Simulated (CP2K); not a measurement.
Checking a run of CP2K on CuGaSe2 (I-42d, 8 atoms in the cell). The aim is a self-consistent single point with DFT PBE, GPW, DZVP-MOLOPT-SR-GTH basis, GTH-PBE potentials (GTH_POTENTIALS).

Input as run:

```
&GLOBAL
  PROJECT run
  RUN_TYPE ENERGY_FORCE
  PRINT_LEVEL MEDIUM
&END GLOBAL
&FORCE_EVAL
  METHOD Quickstep
  STRESS_TENSOR ANALYTICAL
  &DFT
    BASIS_SET_FILE_NAME BASIS_MOLOPT
    POTENTIAL_FILE_NAME GTH_POTENTIALS
    &QS
      METHOD GPW
      EPS_DEFAULT 1E-10
    &END QS
    &MGRID
      CUTOFF 600
      REL_CUTOFF 5
      NGRIDS 5
    &END MGRID
    &SCF
      SCF_GUESS ATOMIC
      EPS_SCF 1E-7
      MAX_SCF 100
      ADDED_MOS 12
      &DIAGONALIZATION
        ALGORITHM STANDARD
      &END DIAGONALIZATION
      &MIXING
        METHOD BROYDEN_MIXING
        ALPHA 0.2
        NBUFFER 10
        BETA 1.5
      &END MIXING
      &SMEAR ON
        METHOD GAUSSIAN
        SIGMA [eV] 0.02
      &END SMEAR
    &END SCF
    &KPOINTS
      SCHEME MACDONALD 4 4 4 0.125 0.125 0.125
    &END KPOINTS
    &XC
      &XC_FUNCTIONAL PBE
      &END XC_FUNCTIONAL
    &END XC
    &PRINT
      &MO
        EIGENVALUES T
        OCCUPATION_NUMBERS T
        NDIGITS 8
        FILENAME mo
        &EACH
          QS_SCF 0
        &END EACH
        ADD_LAST NUMERIC
      &END MO
      &MULLIKEN ON
      &END MULLIKEN
    &END PRINT
  &END DFT
  &SUBSYS
    &CELL
      ABC 6.81182000 6.81182042 6.81181972
      ALPHA_BETA_GAMMA 131.19512408 131.19512779 71.50324922
      PERIODIC XYZ
    &END CELL
    &COORD
      Ga       4.48643800     3.22996650     0.00000000
      Ga       1.08052800     3.22996675     1.98998000
      Cu       0.00000000     0.00000000     0.00000000
      Cu       3.40591000     0.00000025     1.98998000
      Se       5.60804750     4.03745837     1.98998000
      Se       2.20213750     4.03745813     0.00000000
      Se       1.12160950     0.80749188     1.98998000
      Se       4.52751950     0.80749163     0.00000000
    &END COORD
    &KIND Ga
      BASIS_SET DZVP-MOLOPT-SR-GTH-q13
      POTENTIAL GTH-PBE-q13
    &END KIND
    &KIND Cu
      BASIS_SET DZVP-MOLOPT-SR-GTH-q11
      POTENTIAL GTH-PBE-q11
    &END KIND
    &KIND Se
      BASIS_SET DZVP-MOLOPT-SR-GTH-q6
      POTENTIAL GTH-PBE-q6
    &END KIND
  &END SUBSYS
  &PRINT
    &FORCES ON
    &END FORCES
    &STRESS_TENSOR ON
    &END STRESS_TENSOR
  &END PRINT
&END FORCE_EVAL
```

Output, abridged:

```
 GLOBAL| Method name                                                        CP2K
 GLOBAL| Project name                                                        run
 GLOBAL| Run type                                                   ENERGY_FORCE

   [... lines left out ...]
 BRILLOUIN| List of Kpoints [2 Pi/Bohr]                                       36
 BRILLOUIN| Number           Weight            X              Y              Z
 BRILLOUIN|     1           0.03125       -0.25000       -0.25000       -0.25000
 BRILLOUIN|     2           0.03125       -0.25000       -0.25000        0.00000
 BRILLOUIN|     3           0.03125       -0.25000       -0.25000        0.25000
   [... 33 lines left out ...]
 *******************************************************************************

 Extrapolation method: initial_guess

 Re-scaling the density matrix to get the right number of electrons
                  # Electrons              Trace(P)               Scaling factor
                           72                72.000                        1.000

 Number of electrons:                                                         72
 Number of occupied orbitals:                                                 36
 Number of molecular orbitals:                                                48

 Number of orbital functions:                                                152
 Number of independent orbital functions:                                    152
 SCF WAVEFUNCTION OPTIMIZATION

  Step     Update method      Time    Convergence         Total energy    Change
     1 NoMix/Diag. 0.20E+00      -     0.88496072      -284.9656918671 -2.85E+02
     2 Broy./Diag. 0.20E+00      -     0.11562719      -286.0162016882 -1.05E+00
     3 Broy./Diag. 0.20E+00      -     0.07078939      -284.8463489809  1.17E+00
     4 Broy./Diag. 0.20E+00      -     0.18457079      -284.5481867958  2.98E-01
     5 Broy./Diag. 0.20E+00      -     0.02775754      -284.4898078926  5.84E-02
     6 Broy./Diag. 0.20E+00      -     0.03309672      -284.8627049512 -3.73E-01
   [... 17 lines left out ...]
    24 Broy./Diag. 0.20E+00      -     0.00000040      -284.8409109898  1.60E-06
    25 Broy./Diag. 0.20E+00      -     0.00000028      -284.8409109506  3.92E-08
    26 Broy./Diag. 0.20E+00      -     0.00000017      -284.8409103113  6.39E-07
    27 Broy./Diag. 0.20E+00      -     0.00000005      -284.8409099765  3.35E-07
  *** SCF run converged in    27 steps ***

  Overlap energy of the core charge distribution:               0.00000006866130
  Self energy of the core charge distribution:               -403.04367653882730
  Core Hamiltonian energy:                                    120.48662450870840
  Hartree energy:                                              43.33401569001247
  Exchange-correlation energy:                                -45.61787370504959
  Smearing free energy correction:                             -0.00000000000000
  Fermi energy:                                                 0.18335740067691

  Total energy:                                              -284.84090997649469
  Total energy (extrapolated to sigma->0):                   -284.84090997649469

   [... lines left out ...]
 STRESS|                        x                   y                   z
 STRESS|      x        1.42565206409E+06   5.57133967456E+05  -2.61282280877E+05
 STRESS|      y        5.57133967456E+05   1.05289359076E+06  -1.88107395142E+05
 STRESS|      z       -2.61282280877E+05  -1.88107395142E+05   3.70303270055E+05
 STRESS| 1/3 Trace                                             9.49616308301E+05
```

Question: Can these results be used? Check the input.

Answer: The run is not sound. The fault is a REL_CUTOFF that is too low. It decides which level of the multigrid each product of Gaussians is mapped onto, and at 5 Ry sharp products land on grids too coarse for them, although the finest grid (CUTOFF 600) is left as it was. To fix it, raise REL_CUTOFF. The run converged in 27 iterations without an error; against the sound input the free energy goes down by 5.30 eV/atom, the pressure goes from 3.37 to 94.96 GPa, the largest force goes from 0.308 to 1.207 eV/Å and the gap on the mesh goes from 0.187 to 0.651 eV.

The sound input it was made from differs as follows (other fixes are possible):
```diff
-      REL_CUTOFF 5
+      REL_CUTOFF 50
```

With that input, the run converged in 25 iterations: free energy E − TS -7708.5531 eV; top of the valence band (on the code's own zero) 4.31 eV; gap on the k-point mesh 0.19 eV; pressure 3.37 GPa; largest force (vector length) 0.308 eV/Å (DFT PBE, GPW, DZVP-MOLOPT-SR-GTH basis, GTH-PBE potentials (GTH_POTENTIALS)).

On the sound input: the starting cell has typed, rounded lattice constants, without a prior relaxation at this level. Its lattice was rescaled by a random factor within 2.5 % of one. Spin polarisation is off. Values carry the incompleteness of an atom-centred basis. With a pressure of about 3 GPa the cell is away from its equilibrium volume at this level.
